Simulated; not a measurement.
Start from CaCl2 (space group Pnnm, No. 58; a = 6.197 Å, b = 6.420 Å, c = 4.125 Å). Axes: x, y, z lie along a, b, c of the conventional cell.

The change: biaxial strain −0.90 %, plane normal [001], relaxed out of plane (Cartesian); in-plane vectors clamped, the third vector and the atoms free.

Levels (PAW): PBEsol (420 eV, no SOC); r2SCAN (500 eV, spin-orbit coupling left out).

The geometry is relaxed with PBEsol.

| Item | Result |
|---|---|
| PBEsol pressure | 0.24 GPa |
| PBEsol band gap | 5.41 eV |
| PBEsol smallest direct gap | 5.42 eV |
| PBEsol gap character | indirect, Γ–X (50 % along) → Γ |

Q: Predict the pressure, band gap, smallest direct gap and gap character from r2SCAN.

A: The pressure rises by 1.11 GPa, from 0.24 GPa to 1.35 GPa; the band gap grows by 0.687 eV (5.41 eV → 6.09 eV); the smallest direct gap grows by 0.69 eV, from 5.42 eV to 6.11 eV; the gap character stays indirect, Γ–X (50 % along) → Γ.

Single points use the geometry relaxed with PBEsol. Their cutoffs differ, which shifts pressures a little. Whether these cells are dynamically stable was not tested.
